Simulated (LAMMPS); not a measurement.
Symmetric tilt boundaries about [001] in Pd (fcc) at 0 K, each the lowest of many starting structures.

Computed with classical force field (static), pair style eam, the elements' _u3.eam files (universal-3 set of Foiles, Baskes and Daw) (LAMMPS).

| rotation (°) | energy | Σ | excess volume | plane |
|---|---|---|---|---|
| 61.9 | 0.802 J/m² | 17 | 0.19 Å | (530) |
| 63.2 | 0.796 J/m² | 233 | 0.19 Å | (13 8 0) |
| 64 | 0.789 J/m² | 89 | 0.19 Å | (850) |
| 64.9 | 0.778 J/m² | 85 | 0.18 Å | (11 7 0) |
| 67.4 | 0.737 J/m² | 13 | 0.17 Å | (320) |
| 71.1 | 0.681 J/m² | 37 | 0.16 Å | (750) |
| 73.7 | 0.628 J/m² | 25 | 0.14 Å | (430) |
| 77.3 | 0.539 J/m² | 41 | 0.13 Å | (540) |
| 78.6 | 0.520 J/m² | 101 | 0.10 Å | (11 9 0) |
| 79.6 | 0.490 J/m² | 61 | 0.10 Å | (650) |

Caution (row 77.3): the lowest energy was reached by under three starts, so a lower structure may have been missed.
